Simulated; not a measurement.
InP (zinc blende), cut as (110) film, 6 layers, bare; geometry relaxed with PBE. The relaxation kept the symmetry of its start, so a lower minimum of less symmetry isn't excluded. The in-plane lattice is held at the bulk value. The smallest surface cell admits no reconstruction. With PBE the gap on the k-mesh of the run is 1.00 eV. k-points: Γ-centred 5×6×1 mesh; occupations: Fermi-Dirac, 0.020 eV; spin polarisation not allowed. Spin-orbit coupling is left out.

What gap does HSE06 give on the same geometry and mesh?

1.67 eV, wider by 0.67 eV.
